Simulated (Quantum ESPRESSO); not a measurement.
## One base run on La5Pb3 (P6_3/mcm, 16 atoms in the cell) and variants with one or two settings moved

Space group P6₃/mcm (No. 193); a = 9.590 Å, b = 9.590 Å, c = 7.140 Å, α = 90.00°, β = 90.00°, γ = 120.00°

```
atom  site  symmetry       x       y       z
----  ----  --------  ------  ------  ------
La      4d       3.2  0.3333  0.6667  0.0000
La      6g       m2m  0.2436  0.2436  0.7500
Pb      6g       m2m  0.3928  0.3928  0.2500
```

Base run A: LDA (PZ), GBRV 1.5 ultrasoft (LDA) pseudopotentials (Quantum ESPRESSO 7.5), self-consistent single point.

Its settings: ecutwfc = 40 Ry; ecutrho = 200 Ry; occupations = smearing; smearing = methfessel-paxton; degauss = 0.0073499 Ry; potentials = {La: la_lda_v1.uspp.F.UPF, Pb: pb_lda_v1.uspp.F.UPF}; K_POINTS = automatic 2 2 3 0 0 0; conv_thr = 1e-10 Ry; mixing_beta = 0.5.

The starting cell comes from a database of computed structures (which also holds hypothetical and non-ambient phases and stackings), without a prior relaxation at this level. In the base run, with a pressure of about -4 GPa the cell is away from its equilibrium volume at this level.

ΔF is the free energy per atom less that of run A. 

Run A gave: pressure (GPa) -3.55; largest force (eV/Å) 0.033; k-points 4.

Runs:
- B: ecutrho: 200 Ry → 120 Ry
- C: nosym: default → true
- D: degauss: 0.0073499 Ry → 0.002205 Ry; K_POINTS: automatic 2 2 3 0 0 0 → automatic 3 3 3 0 0 0
- E: K_POINTS: automatic 2 2 3 0 0 0 → automatic 2 2 2 0 0 0
- F: nbnd: default → 99
- G: conv_thr: 1e-10 Ry → 7.3e-14 Ry

### Question
What does run D change against A?

### Answer
The free energy rises by 1.7 meV/atom, the pressure stays near -3.54 GPa while the zz stress (positive for compression) goes from -3.62 to -3.29 GPa and the largest force goes from 0.033 to 0.068 eV/Å.

```csv
run,ΔF (meV/atom),pressure (GPa),largest force (eV/Å),k-points
A,0.00,-3.55,0.033,4
B,0.15,-3.54,0.033,4
C,0.00,-3.55,0.033,8
D,1.70,-3.54,0.068,6
E,3.3,-3.52,0.065,4
F,-0.06,-3.55,0.035,4
G,0.00,-3.55,0.033,4
```
